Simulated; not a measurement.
Input:

```
CELL_PARAMETERS angstrom
     -1.93644     4.61896     3.02457
      1.93644    -4.61896     3.02457
      1.93644     4.61896    -3.02457
ATOMIC_POSITIONS crystal
  P  0.88920 0.64234 0.53154
  P  0.38920 0.85766 0.24686
  P  0.61080 0.14234 0.75314
  P  0.11080 0.35766 0.46846
  Si 0.75000 0.75000 0.00000
  Si 0.25000 0.25000 0.00000
```

No spin polarisation.

Level of theory: plane-wave PAW DFT at the PBEsol level (unnamed code 420 eV), without spin-orbit coupling, earlier PAW set. Settings: 10×10×10 k-points, 0.05 eV Fermi–Dirac smearing.

Problem. Predict the electron mass and width of the top valence band.

Solution. The electron mass is 0.13 mₑ along a, 0.79 mₑ along b, 0.29 mₑ along c (at Γ). The width of the top valence band is 2.23 eV.

The levels and masses belong to the bands next to the band gap. Effective masses come from finite differences of ±0.01 Å⁻¹. No phonon test of stability was made. The cell was made from SiS2 by this change: S → P; the result is a hypothetical phase, not in the database extracts checked. SiP2 changed shape or symmetry markedly on relaxing and may have left the parent's structure type. No dispersion term is included in the PBEsol runs.
